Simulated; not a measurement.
Step 1 of the relaxation of H interstitial started at a bond centre in wurtzite AlN, charge −1: positions (Å) and forces (eV/Å). The numbers are results of PBE, PAW (plane waves to 420 eV), not measurements. Γ-point k-points, no spin polarisation. The relaxation began from the geometry relaxed at the charge before, with small random moves. Other starts of this defect can end lower.

```
193
Lattice="12.5210 0.0000 0.0000 0.0000 10.8435 0.0000 0.0000 0.0000 15.0545" Properties=species:S:1:pos:R:3:forces:R:3 pbc="T T T"
Al     0.0116     1.7795     5.0363    0.2517    0.6358   -0.9961
Al     0.0134     3.5875     2.5335    1.8910   -0.7014    0.2589
Al     1.5407     0.9308     2.5328    0.3732    2.2054    0.3733
Al     1.5636     4.5203     5.0600    0.1104   -0.4096   -1.3608
N     -0.0560     1.8010     1.9070   -0.4454   -0.7098   -1.2879
N     -0.0253     3.6547     4.4276   -0.7543   -0.0945    1.5343
N      1.5879     0.8701     4.4511   -0.4201   -1.0762    0.8955
N      1.5443     4.5159     1.8716    0.2974    1.6674   -0.6461
Al    -0.0074     1.8047    10.0233    0.1363   -0.0480    0.0404
Al    -0.0280     3.6453     7.5273    0.3801   -0.6182   -0.3620
Al     1.5702     0.9117     7.4912   -0.3115   -0.2942    0.2722
Al     1.5552     4.5157    10.0334    0.0793   -0.0306   -0.0980
N     -0.0198     1.7735     6.9200   -0.0728    0.7303    0.6767
N     -0.0108     3.6092     9.4385    0.0326    0.0782   -0.0394
N      1.5616     0.9026     9.4389   -0.0639    0.0191   -0.1505
N      1.5786     4.5467     6.9408   -0.4141   -0.4917    0.3893
Al    -0.0080     1.8070    15.0297   -0.1293   -0.0056    0.8133
Al    -0.0052     3.6107    12.5361   -0.0923    0.1025    0.1855
Al     1.5521     0.9027    12.5330    0.0388   -0.0570    0.1499
Al     1.5601     4.5248    15.0268   -0.1427   -0.0643    0.7229
N     -0.0079     1.8105    11.9431   -0.1082   -0.1328   -0.1789
N     -0.0070     3.6107    14.4498   -0.1013    0.0776   -0.4474
N      1.5524     0.9022    14.4469    0.0860   -0.0286   -0.3242
N      1.5569     4.5143    11.9383    0.0577    0.0847    0.0082
Al    -0.0143     7.2283     5.0138    0.1814   -0.2593   -0.3232
Al    -0.0079     9.0391     2.4971    0.1088    0.0150    0.0581
Al     1.5546     6.3350     2.4953    0.0534   -0.8330   -0.2322
Al     1.5532     9.9202     5.0150    0.1776    0.1928    0.0358
N     -0.0061     7.2309     1.9101   -0.1237    0.2464   -0.0752
N     -0.0148     9.0307     4.4187   -0.0196   -0.1056    0.0254
N      1.5924     6.3270     4.4095   -0.6273    0.0290    0.3216
N      1.5612     9.9483     1.9083   -0.1873   -0.1407   -0.0128
Al    -0.0114     7.2276    10.0265    0.0101    0.0188    0.0896
Al    -0.0067     9.0379     7.5224    0.0468    0.0435   -0.0357
Al     1.5582     6.3262     7.5299    0.0844    0.2956   -0.0596
Al     1.5618     9.9394    10.0271   -0.1102    0.0110   -0.0705
N     -0.0049     7.2271     6.9307   -0.0671    0.0148    0.0131
N     -0.0094     9.0302     9.4384   -0.0531    0.1376    0.0096
N      1.5529     6.3245     9.4400    0.0938    0.0221    0.0748
N      1.5582     9.9331     6.9362    0.0140   -0.1506    0.1575
Al    -0.0072     7.2303    15.0530    0.0626   -0.0911    0.0453
Al    -0.0128     9.0337    12.5392    0.1852   -0.0003    0.0826
Al     1.5588     6.3318    12.5326   -0.0738   -0.0814    0.1594
Al     1.5542     9.9436    15.0464    0.1322    0.1171    0.2529
N     -0.0074     7.2334    11.9416   -0.0497   -0.0765   -0.0483
N     -0.0031     9.0406    14.4533   -0.1928   -0.0910   -0.1049
N      1.5527     6.3287    14.4471    0.1333    0.2611   -0.3930
N      1.5530     9.9362    11.9389    0.0808    0.0043    0.0139
Al     3.1189     1.8322     5.0058   -0.0980   -0.5615   -0.3514
Al     3.1176     3.6332     2.5133   -2.1996   -1.7214    0.5064
Al     4.6917     0.8986     2.5001   -0.4412    0.1894   -0.1773
Al     4.7069     4.5268     5.0168   -0.4302   -0.3161   -0.0860
N      3.1476     1.7860     1.8815    0.8619   -0.3073   -0.7261
N      3.1492     3.5874     4.4390    0.9945    1.6853    0.9747
N      4.6907     0.8977     4.4186    0.1935    0.0337    0.1326
N      4.6744     4.5136     1.9106    0.5480    0.2634   -0.1300
Al     3.1231     1.8015    10.0320   -0.0386    0.0695   -0.0801
Al     3.1291     3.6174     7.5234    0.0324   -0.1076   -0.1720
Al     4.6851     0.9033     7.5254   -0.0500    0.0071   -0.2248
Al     4.6852     4.5213    10.0296    0.0350   -0.1027   -0.0634
N      3.1196     1.8020     6.9340    0.2528    0.2759    0.0618
N      3.1271     3.6108     9.4335   -0.0678    0.0585    0.1466
N      4.6889     0.9052     9.4330    0.0944   -0.1322    0.1834
N      4.6879     4.5227     6.9297    0.2619    0.0832    0.2941
Al     3.1293     1.8074    15.0274   -0.0556   -0.0929    0.8004
Al     3.1262     3.6092    12.5334   -0.0844    0.1173    0.1250
Al     4.6894     0.9051    12.5372    0.0010   -0.0730    0.1195
Al     4.6867     4.5128    15.0468   -0.2710   -0.0145    0.2016
N      3.1226     1.8068    11.9465    0.0481   -0.0865   -0.1134
N      3.1215     3.6171    14.4412    0.1934    0.0140   -0.3014
N      4.6981     0.8981    14.4468    0.0827    0.0223   -0.3807
N      4.6873     4.5216    11.9398    0.0778   -0.0938   -0.0007
Al     3.1294     7.2248     5.0103   -0.0374    0.1219   -0.0391
Al     3.1171     9.0405     2.5040    0.0633    0.0517   -0.0243
Al     4.6808     6.3236     2.4983   -0.0508   -0.0047    0.0504
Al     4.6921     9.9414     5.0127   -0.2374    0.0216   -0.2230
N      3.1227     7.2300     1.9055    0.1240    0.1546   -0.0957
N      3.1224     9.0275     4.4169    0.1763   -0.0317    0.1044
N      4.6862     6.3299     4.4175    0.3060   -0.0011    0.0025
N      4.6944     9.9307     1.9078    0.0923   -0.1185   -0.0278
Al     3.1240     7.2317    10.0354   -0.0903   -0.0119   -0.1104
Al     3.1218     9.0339     7.5179   -0.0180    0.0693   -0.0470
Al     4.6865     6.3297     7.5205   -0.0777   -0.0943   -0.0293
Al     4.6883     9.9325    10.0330   -0.0350    0.1568   -0.0457
N      3.1220     7.2305     6.9304    0.0616   -0.0309    0.0828
N      3.1267     9.0386     9.4370    0.0242   -0.0876    0.0198
N      4.6833     6.3250     9.4382    0.0785    0.0712   -0.0016
N      4.6894     9.9402     6.9216    0.0862   -0.0596    0.2399
Al     3.1256     7.2312    15.0439   -0.1748   -0.0761    0.1543
Al     3.1264     9.0359    12.5362   -0.1631    0.0522    0.1601
Al     4.6889     6.3184    12.5397   -0.0608    0.1336    0.0487
Al     4.6895     9.9436    15.0470   -0.0985    0.0213    0.1988
N      3.1225     7.2336    11.9422    0.1306   -0.1006    0.0028
N      3.1274     9.0381    14.4534   -0.0430    0.0030   -0.1601
N      4.6919     6.3230    14.4545    0.0148   -0.0161   -0.1206
N      4.6893     9.9341    11.9476    0.0132    0.1029   -0.1626
Al     6.2538     1.8006     5.0108   -0.2624    0.0836   -0.1315
Al     6.2527     3.6165     2.5019   -0.2627   -0.1493    0.0228
Al     7.8211     0.9040     2.4994   -0.0957   -0.0574   -0.0997
Al     7.8218     4.5137     5.0127   -0.2421    0.1849    0.0048
N      6.2594     1.8049     1.9122    0.1718    0.0706   -0.1398
N      6.2601     3.6119     4.4155    0.1954    0.0392    0.0536
N      7.8188     0.9052     4.4132   -0.0401   -0.0818    0.0422
N      7.8210     4.5111     1.9110   -0.1794    0.1290   -0.1270
Al     6.2566     1.8019    10.0330   -0.1012    0.0811   -0.0220
Al     6.2530     3.6175     7.5247   -0.1089   -0.0161   -0.0940
Al     7.8185     0.9051     7.5251   -0.0728    0.0399   -0.2050
Al     7.8169     4.5120    10.0303    0.0414    0.0598    0.0473
N      6.2491     1.8097     6.9253    0.1404   -0.0567    0.1602
N      6.2553     3.6100     9.4405   -0.0153    0.0176    0.0063
N      7.8222     0.9007     9.4376   -0.0466   -0.0162   -0.0377
N      7.8143     4.5137     6.9237    0.0537    0.0319    0.1657
Al     6.2534     1.8078    15.0425   -0.0647   -0.1328    0.2463
Al     6.2555     3.6178    12.5409   -0.0564    0.0001   -0.0049
Al     7.8146     0.9014    12.5351    0.0436    0.0551    0.1614
Al     7.8124     4.5148    15.0488    0.1518   -0.0603   -0.0040
N      6.2540     1.8108    11.9466    0.0001   -0.0231   -0.1080
N      6.2464     3.6136    14.4563    0.1388    0.0549   -0.1205
N      7.8192     0.9027    14.4480   -0.0259   -0.0471    0.0018
N      7.8199     4.5208    11.9486   -0.0194   -0.0373   -0.0704
Al     6.2549     7.2272     5.0165   -0.0569    0.0576   -0.2465
Al     6.2554     9.0277     2.4981   -0.1415    0.0939    0.0396
Al     7.8206     6.3194     2.4984    0.0333    0.0942    0.1122
Al     7.8224     9.9414     5.0132   -0.0529   -0.0845   -0.2023
N      6.2552     7.2248     1.9043    0.0420   -0.1316    0.0321
N      6.2539     9.0351     4.4118    0.1476   -0.0211    0.1589
N      7.8221     6.3261     4.4203   -0.1400   -0.0659   -0.0127
N      7.8166     9.9342     1.9035    0.0327    0.0636    0.0403
Al     6.2515     7.2250    10.0272   -0.0185    0.0230    0.0280
Al     6.2580     9.0378     7.5225   -0.1558    0.0091   -0.1569
Al     7.8178     6.3218     7.5168    0.0186   -0.0152   -0.0501
Al     7.8207     9.9395    10.0260   -0.0330   -0.0557    0.0826
N      6.2488     7.2278     6.9235    0.1413    0.0591    0.1825
N      6.2536     9.0397     9.4353    0.0802   -0.1021    0.0236
N      7.8136     6.3208     9.4342    0.0703    0.0593    0.0032
N      7.8205     9.9401     6.9215    0.0069    0.0166    0.2190
Al     6.2530     7.2216    15.0522   -0.0154    0.1350   -0.0315
Al     6.2500     9.0379    12.5375    0.0281   -0.1039    0.1254
Al     7.8154     6.3283    12.5413    0.1276   -0.0672    0.0155
Al     7.8138     9.9345    15.0504    0.0221    0.1103   -0.0512
N      6.2556     7.2226    11.9434   -0.0546    0.1212   -0.0302
N      6.2488     9.0359    14.4539    0.1172   -0.1366   -0.1046
N      7.8228     6.3227    14.4566   -0.1502   -0.0244   -0.0890
N      7.8135     9.9414    11.9440    0.0659   -0.0805   -0.1292
Al     9.3629     1.8177     4.9838    0.7597   -0.3523    0.2680
Al     9.3557     3.5934     2.4987    0.9636    0.4982    0.0457
Al    10.9742     0.8927     2.4939   -0.3230    0.1135   -0.0001
Al    10.9436     4.4964     4.9990    0.1835    0.7107    0.2806
N      9.3777     1.8082     1.9033   -0.0293   -0.2316    0.1995
N      9.3756     3.6314     4.4477   -0.1298   -0.4281   -0.5981
N     10.9725     0.8766     4.4111   -0.6094    0.4823    0.1280
N     10.9838     4.5314     1.8994   -0.9233   -0.4106    0.2065
Al     9.3805     1.8049    10.0254    0.0305    0.1156    0.1839
Al     9.3791     3.6075     7.5244    0.1018    0.2253   -0.1593
Al    10.9170     0.8980     7.5457    0.5847   -0.0229   -0.5305
Al    10.9491     4.5131    10.0281   -0.0247    0.1266    0.0342
N      9.3874     1.8054     6.9236   -0.2905    0.0527   -0.0132
N      9.3863     3.6145     9.4335   -0.1245   -0.1131    0.0784
N     10.9446     0.9015     9.4419   -0.0895   -0.0200    0.1284
N     10.9435     4.5483     6.9517   -0.2469   -0.4752   -0.2487
Al     9.3858     1.8024    15.0502    0.0430    0.0108   -0.0238
Al     9.3856     3.6097    12.5372    0.0136    0.0814    0.0969
Al    10.9457     0.8965    12.5309   -0.0067    0.1374    0.2236
Al    10.9463     4.5141    15.0486    0.2804   -0.0802    0.2301
N      9.3759     1.8066    11.9434    0.0706   -0.0615   -0.1604
N      9.3815     3.6089    14.4523   -0.1142    0.0668   -0.0484
N     10.9408     0.9019    14.4493   -0.0641   -0.1314   -0.3705
N     10.9455     4.5205    11.9386    0.0330   -0.0663    0.0197
Al     9.3834     7.2300     5.0068    0.0220    0.0523   -0.0978
Al     9.3809     9.0336     2.4974    0.1145   -0.0023    0.0716
Al    10.9550     6.3210     2.4980    0.0274   -0.0412   -0.1184
Al    10.9495     9.9391     5.0168    0.0164   -0.0555   -0.1682
N      9.3812     7.2289     1.9104   -0.0731   -0.0532   -0.1884
N      9.3807     9.0380     4.4127   -0.0554    0.0230    0.1241
N     10.9251     6.3371     4.3896    0.3045   -0.1782    0.5739
N     10.9451     9.9310     1.9056   -0.1138   -0.1097   -0.1088
Al     9.3815     7.2323    10.0291    0.0732   -0.2234    0.0185
Al     9.3821     9.0305     7.5243    0.1374    0.0410   -0.2301
Al    10.9509     6.3259     7.5200   -0.0459    0.2359    0.1095
Al    10.9438     9.9391    10.0340    0.2164   -0.1115   -0.0275
N      9.3865     7.2255     6.9245   -0.1190    0.0733    0.0961
N      9.3875     9.0327     9.4350   -0.1437    0.0866    0.0421
N     10.9498     6.3224     9.4404   -0.1059    0.0687   -0.0337
N     10.9494     9.9428     6.9241   -0.2033   -0.1661    0.2975
Al     9.3786     7.2259    15.0460    0.2022    0.0284    0.1390
Al     9.3811     9.0337    12.5347    0.0134    0.0233    0.1283
Al    10.9514     6.3275    12.5425    0.0491   -0.0847   -0.0197
Al    10.9418     9.9381    15.0452    0.1896    0.1186    0.1216
N      9.3877     7.2257    11.9444   -0.1460    0.0831   -0.0381
N      9.3827     9.0377    14.4513   -0.1101   -0.1179   -0.1033
N     10.9485     6.3203    14.4505   -0.0851    0.1628   -0.0425
N     10.9511     9.9341    11.9458   -0.1621    0.0306   -0.1177
H      1.5633     2.7219     3.3384   -0.1130   -0.1917   -1.2344
```

The cell's energy here lies 1.31 eV above the relaxed end, reached after 5 steps.
